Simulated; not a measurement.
**Unnamed-code run on Ni2S2Tl (I4/mmm, 5 atoms in the cell): self-consistent single point**

Method of the run: PBEsol, harder PAW files (source: dft) made with PBE (plane waves; the unnamed code).

The input file:

Unnamed-code input:
```yaml
crystal:
  lattice:
    - [-1.91420200, 1.91420200, 6.44629600]
    - [1.91420200, -1.91420200, 6.44629600]
    - [1.91420200, 1.91420200, -6.44629600]
  atoms:
    - { symbol: Ni, position: [0.75000000, 0.25000000, 0.50000000], spin: 2.0 }
    - { symbol: Ni, position: [0.25000000, 0.75000000, 0.50000000], spin: 2.0 }
    - { symbol: S, position: [0.36000000, 0.36000000, 0.00000000] }
    - { symbol: S, position: [0.64000000, 0.64000000, 0.00000000] }
    - { symbol: Tl, position: [0.00000000, 0.00000000, 0.00000000] }
basis:
  ecutwfc: 920.0
kpoints:
  mp_grid:
    grid: [9, 9, 9]
hamiltonian:
  xc: pbesol
  pseudopotentials:
    kind: paw
    source: dft
magnetization:
  spin_polarized: true
scf:
  occupations:
    method: cold
    width: 0.1
output:
  forces: true
  eigenvalues: true
  stress: true
```

Output, abridged:

```
WARN dft: RAYON_NUM_THREADS=1 ignored (pool sized by the plan → 1); use --threads N
basis.fft_grid_basis auto: the FFT boxes are laid along the combinations [[1, 0, 1], [0, 1, 1], [0, 0, 1]] of the cell's own vectors, 3.828, 3.828 and 6.992 Å …
Pseudopotentials: kind: paw
Pseudopotential: Ni, paw, valence charge 18
Pseudopotential: S, paw, valence charge 6
Pseudopotential: Tl, paw, valence charge 21
Crystal: 5 atoms, lattice volume = 94.481 Å³
Basis set: ecut = 920 eV, 5999 PW (Γ), FFT grids on a1+a3, a2+a3, a3, exchange–correlation on 90×90×160 points (8 copies of the dense FFT grid, shifted against one another)
Bands: 44, of which v1, the nominal top of the filled ones, is band 35 counted from 1 (34 counted from 0)
Symmetry: 16 space group operations
Space group: I4/mmm (ITA 139), of the structure as read, at distance tolerance 4.6e-5 Å
Magnetic group: BNS 139.531 (UNI 1191), of the structure as read, at distance tolerance 4.6e-5 Å
k-points: 75 of 729
PAW frozen core: Ni, regenerated for the run's functional, and the local potential with it
PAW frozen core: S, regenerated for the run's functional, and the local potential with it
PAW frozen core: Tl, regenerated for the run's functional, and the local potential with it
Initial density: superposition of atomic densities (chi_scale 0.1, normalization cell, long waves kept (reshape's long-wave potential 0.26 eV rms))
Starting moments: Σ|m| = 4 μB on 2 of 5 sites
Initial wavefunctions: pseudopotential atomic-orbital guess
Eigensolver: davidson
Functional: x = pbesol(κ = 0.804, μ = 0.12345679012345678), c = pbesol(β = 0.046)
SCF iter   1: F=—  HF=-27783.546002 eV  |F-HF|=—  |Δ(HF+E_count)|=         —  Δρ=7.76e-2 (↑5.91e-2 ↓7.76e-2)  dr2=4.21e0  dr2_m=3.39e0  M=1.827 μB ∫|m|=1.872 μB  β_m=0.30  ethr=3.10e-3  ⟨swp⟩=9.1  Hψ=29338  notcnv=0  defer=11
Mixer restart at iter 1: flushing history
all-band conjugate gradients solve this SCF's bands
preconditioner: auto → Kerker (q_TF=auto, 2.589 Å⁻¹)
spin=Collinear: Kerker preconditioning applied to the charge; magnetization (m = ρ↑ − ρ↓) channel mixes plain (no charge-response kernel on spin).
SCF iter   2: F=—  HF=-27783.143006 eV  |F-HF|=—  |Δ(HF+E_count)|=   4.03e-1  Δρ=5.10e-2 (↑4.35e-2 ↓5.10e-2)  dr2=2.03e0  dr2_m=1.66e0  M=1.886 μB ∫|m|=1.934 μB  β_m=0.62  ethr=3.10e-3  ⟨swp⟩=2.1  Hψ=8925  notcnv=0  defer=367
   [... lines left out ...]
SCF iter  17: F=—  HF=-27782.549942 eV  |F-HF|=—  |Δ(HF+E_count)|=   1.40e-6  S|Δr|=    0.00e0  Δρ=2.98e-5 (↑1.28e-5 ↓2.98e-5)  dr2=2.65e-6  dr2_m=1.12e-7  M=1.949 μB ∫|m|=2.005 μB  β_m=0.81  ethr=4.80e-9  ⟨swp⟩=2.2  Hψ=9951  notcnv=0  defer=324
SCF iter  18: F=—  HF=-27782.549942 eV  |F-HF|=—  |Δ(HF+E_count)|=   1.03e-7  S|Δr|=    0.00e0  Δρ=1.28e-5 (↑8.35e-6 ↓1.28e-5)  dr2=8.03e-7  dr2_m=8.43e-9  M=1.951 μB ∫|m|=2.007 μB  β_m=0.88  ethr=3.84e-9  ⟨swp⟩=1.0  Hψ=6269  notcnv=0  defer=324
SCF iter  19: F=—  HF=-27782.549942 eV  |F-HF|=—  |Δ(HF+E_count)|=   7.70e-8  S|Δr|=    0.00e0  Δρ=6.63e-6 (↑3.14e-6 ↓6.63e-6)  dr2=7.70e-8  dr2_m=8.26e-9  M=1.952 μB ∫|m|=2.009 μB  β_m=0.94  ethr=1.45e-10  ⟨swp⟩=11.1  Hψ=33852  notcnv=0
SCF iter  20: F=-27782.549942 eV  HF=-27782.549942 eV  |F-HF|=1.86e-9  |Δ(HF+E_count)|=   4.79e-9  S|Δr|=    0.00e0  Δρ=2.06e-6 (↑8.92e-7 ↓2.06e-6)  dr2=3.83e-9  dr2_m=1.09e-9  M=1.952 μB ∫|m|=2.008 μB  ethr=1.12e-10  ⟨swp⟩=4.0  Hψ=18566  notcnv=0
SCF 1 converged in 20 iterations: F = -27782.549942 eV  dr2 = 3.83e-9
Stability not checked (fill_not_monotonic)
SCF converged after 20 iterations
Magnetization: 1.9523 μB (35.4761 up, 33.5239 down)
Absolute magnetization: 2.0052 μB (∫|ρ↑−ρ↓|, with the PAW one-centre terms)
Spin contamination: 0.0127 ħ² per cell (⟨S²⟩ above its minimum at these occupations)
Per-site moments (μB) at R_I (Å): [(0.7606970723660639, 0.9827043810074118), (0.7606970723660635, 0.9827043810074118), (0.14843217152253765, 0.9827043810074118), (0.1484321715225377, 0.982704381007412), (0.01592184559684546, 1.3421300715568958)]
Free energy (F): -27782.549942 eV
Harris-Foulkes:  -27782.549942 eV  (|F-HF|=1.86e-9)
Internal energy: -27782.541411 eV  (E = F + TS)
E sigma→0 (E₀):  -27782.547098 eV
Entropy (-TS):   -0.008530 eV (-1.706 meV/atom)
Fermi energy:    10.535883 eV
--- Per-component energies (eV) ---
  E_band       = -1374.580858
  E_kinetic    = 2192.745769
  E_local      = -15466.876681  (includes V_loc(G=0)·N_el)
  E_nonlocal   = 2555.839922
  E_hartree    = 5641.292974
  E_xc         = -1129.444862
  E_vxc        = -868.597903  (∫ρ·V_xc dr)
  E_paw        = -13730.794224  (= ΣΔE_a)
  E_vpaw       = -1070.277867  (= ΣTr[D̂ρ^β])
  E_aug_tail   = -0.000051  (compensation charges beyond the density's cutoff)
  E_ewald      = -7846.169240
  E_core_change = 0.864982  (= ΣΔE_core)
  E_smearing   = -0.008530  (= −TS)
  E_closure    = 0.000000  (closes the sum)
  Σ components = -27782.549942   (vs F -27782.549942, Δ=0.00e0)
--- Forces (eV/Å), atoms counted from 1 ---
  atom   1  Ni     0.00000000     0.00000000     0.00000000
  atom   2  Ni     0.00000000    -0.00000000     0.00000000
  atom   3  S     -0.00000000     0.00000000    -1.84526780
  atom   4  S      0.00000000     0.00000000     1.84526780
  atom   5  Tl     0.00000000    -0.00000000     0.00000000
  max |Σ_I F_I| component: 4.44e-16 eV/Å
--- Stress (GPa, compression-positive) ---
      -10.171487       0.000000       0.000000
        0.000000     -10.171487       0.000000
        0.000000      -0.000000      -8.733983
  P = ⅓ Tr σ = -9.6923 GPa (-96.923 kbar)
  The stress holds the Pulay correction. Without it, at fixed plane waves, as pw.x and ABINIT print it: P = -9.6961 GPa
--- Band table (eV; the first three rows and the last of 150) ---
  k-point 0 ↑: bands = ["-115.8153", "-92.7368", "-92.7298", "-60.8967", "-60.8967", "-60.8902", "-53.3197", "-53.3197", "-53.2785", "-53.2785", "-53.2357", "-53.2275", "-3.5979", "-2.6113", "-0.6494", "-0.5541", "-0.4522", "-0.4522", "-0.4036", [...]
  k-point 1 ↑: bands = ["-115.8153", "-92.7363", "-92.7302", "-60.8968", "-60.8968", "-60.8902", "-53.3202", "-53.3145", "-53.2839", "-53.2781", "-53.2352", "-53.2280", "-3.4767", "-2.5966", "-0.6146", "-0.5329", "-0.4645", "-0.4246", "-0.4244", [...]
  k-point 2 ↑: bands = ["-115.8153", "-92.7353", "-92.7312", "-60.8970", "-60.8969", "-60.8902", "-53.3216", "-53.3012", "-53.2974", "-53.2770", "-53.2340", "-53.2292", "-3.1670", "-2.5421", "-0.5219", "-0.4966", "-0.4948", "-0.4587", "-0.3974", [...]
  k-point 74 ↓: bands = ["-115.8128", "-91.8242", "-91.8174", "-60.8938", "-60.8937", "-60.8874", "-52.4046", "-52.4023", "-52.4022", "-52.3965", "-52.3619", "-52.3619", "-3.1382", "-2.7080", "-0.6277", "-0.5251", "-0.4444", "-0.4425", "-0.4065", [...]
```

The run converged in 20 iterations.

The starting cell comes from a database of published, mostly measured structures (it also holds non-ambient and calculated ones), without a prior relaxation at this level. Its lattice was rescaled by a random factor within 2.5 % of one. Spin-orbit coupling is off. The magnetic order is the one reached from the typed start; others were not searched systematically. With a pressure of about -10 GPa the cell is away from its equilibrium volume at this level. Forces in this geometry exceed 1 eV/Å. The unnamed code's pressure includes its estimate of the finite-basis (Pulay) stress.

Cost on one core of a shared machine: roughly 80 s.
